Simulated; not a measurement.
**Response to strain in SnTe**

Take SnTe in the rock salt structure (space group Fm-3m, No. 225; a = 6.409 Å) as the base.

Strains are applied to the cell and any free atomic positions relax.

Method: PBE (PAW; 420 eV plane waves; no spin-orbit coupling).

Notes on the quantities. energy relative to the base: free energy F.

```tsv
change	shortest interatomic distance	energy relative to the base	band gap	pressure	width of the top valence band
base	3.205 Å	0 meV/atom	0.05 eV	0.0 GPa	3.49 eV
isotropic strain −1.00 %	3.173 Å	+3.9 meV/atom	zero	___	–
isotropic strain −0.50 %	3.189 Å	+1.0 meV/atom	zero	0.6 GPa	–
isotropic strain +0.50 %	3.221 Å	+0.9 meV/atom	0.09 eV	-0.58 GPa	3.39 eV
isotropic strain +1.00 %	3.237 Å	+3.6 meV/atom	0.13 eV	-1.13 GPa	3.29 eV
isotropic strain +1.50 %	3.253 Å	+8.0 meV/atom	0.17 eV	-1.63 GPa	___
isotropic strain +2.00 %	3.269 Å	+14 meV/atom	0.21 eV	-2.11 GPa	3.10 eV
isotropic strain +2.50 %	3.285 Å	+21 meV/atom	0.24 eV	-2.54 GPa	3.01 eV
isotropic strain +3.00 %	3.301 Å	+30 meV/atom	0.28 eV	-2.95 GPa	2.92 eV
```

### Question
Some entries are withheld; estimate them.

### Answer

- isotropic strain −1.00 %, pressure: 1.3 GPa
- isotropic strain +1.50 %, width of the top valence band: 3.20 eV

Spin-orbit coupling, missing from the scalar runs, can matter with Te. No phonon test of stability was made. All final runs are without spin polarisation. Gaps under 0.05 eV, about the width of the smearing, are given as zero. A zero or small gap of SnTe can be the functional's error rather than a property of the material.
